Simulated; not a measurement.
# The (111)B surface of zinc-blende InAs, As-terminated, NH2 on every top atom (bottom of the slab: 3 H on 4 bottom sites)

These are PBE (plane waves to 420 eV, PAW) values and carry that method's errors.

Slab: 47 atoms, 15.9 Å thick at the start with caps and adatoms; k 3x3x1, smearing 0.025 eV, dipole-corrected; 8 atoms held, the rest relaxed; no symmetry held; spin-polarised, no spin-orbit, no U. The slab shows no gap over 0.04 eV on its mesh. The starting moment vanished. It is one candidate, not shown to be the stable structure of the face.

- work function of the top face: 2.66 eV
- energy released by relaxation: 1.52 eV
- cost: around 2.7 core-hours (rough)
